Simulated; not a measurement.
Partial pair distribution functions of a relaxed model of amorphous Mg$_{15}$Al$_{30}$O$_{60}$, broadened by 0.06 Å; density 2.94 g/cm³. Level of theory: PBE, scalar-relativistic without spin-orbit coupling (plane waves to 420 eV, PAW).

The cell was made by melting and quenching with the CHGNet potential and then relaxed with DFT. O atoms were pushed apart under 1.9 Å during the dynamics, to hinder bonds among them. The hot cell started wider than the set density and was brought back towards it in steps. It is the lowest in DFT energy of 4 quenches. It is a model cell: composition and starting density were chosen by hand, and all elements were melted together. No dispersion term was used. A short ab initio anneal came between quench and relaxation. Its density started from a set value of 2.94 and ended at 2.94 g/cm³. Cooling (nominally 160 K/ps over its main leg) ran many orders faster than in experiment, which tends to leave more defects and strain. One small periodic cell is one sample of the glass; other quenches scatter about these values. The volume was held where the preparation left it and the shape relaxed, at a PBE pressure of -1.9 GPa (tension). Stress components on the final sampling reach 1.9 GPa.

```csv
r (Å),g Al-O,g Mg-O,g Mg-Mg,g Al-Al
1.55,0.01,0.00,0.00,0.00
1.65,0.75,0.00,0.00,0.00
1.75,6.40,0.01,0.00,0.00
1.85,9.14,0.49,0.00,0.00
1.95,3.73,3.82,0.00,0.00
2.05,1.09,6.30,0.00,0.00
2.15,0.45,3.80,0.00,0.00
2.25,0.14,1.66,0.00,0.00
2.35,0.02,0.77,0.00,0.02
2.45,0.06,0.16,0.00,0.19
2.55,0.06,0.20,0.00,0.20
2.65,0.05,0.36,0.04,0.54
2.75,0.17,0.30,0.65,1.40
2.85,0.17,0.36,1.79,1.61
2.95,0.20,0.53,1.95,2.00
3.05,0.29,0.49,2.20,2.87
3.15,0.30,0.55,2.68,2.54
3.25,0.66,0.81,1.29,2.33
3.35,0.95,0.81,1.83,2.47
3.45,1.00,0.53,1.95,1.95
3.55,0.92,0.65,2.46,0.60
3.65,0.96,1.01,1.50,0.58
3.75,1.21,0.99,1.71,0.31
3.85,1.38,0.87,0.37,0.17
3.95,1.45,1.11,0.40,0.23
4.05,1.44,1.21,0.91,0.27
4.15,1.34,1.30,0.51,0.37
4.25,1.34,1.70,0.27,0.49
4.35,1.36,1.65,0.32,0.51
4.45,1.42,1.49,0.32,0.49
4.55,1.45,1.39,0.42,0.32
4.65,1.36,1.43,0.16,0.49
4.75,1.17,1.27,0.21,0.90
4.85,1.05,1.12,0.70,1.01
4.95,0.86,1.14,0.56,1.04
5.05,0.70,0.93,0.76,1.58
5.15,0.69,0.73,1.07,1.63
5.25,0.55,0.66,1.39,1.56
```

Within 2.30 Å each Al has 4.67 O neighbours on average.
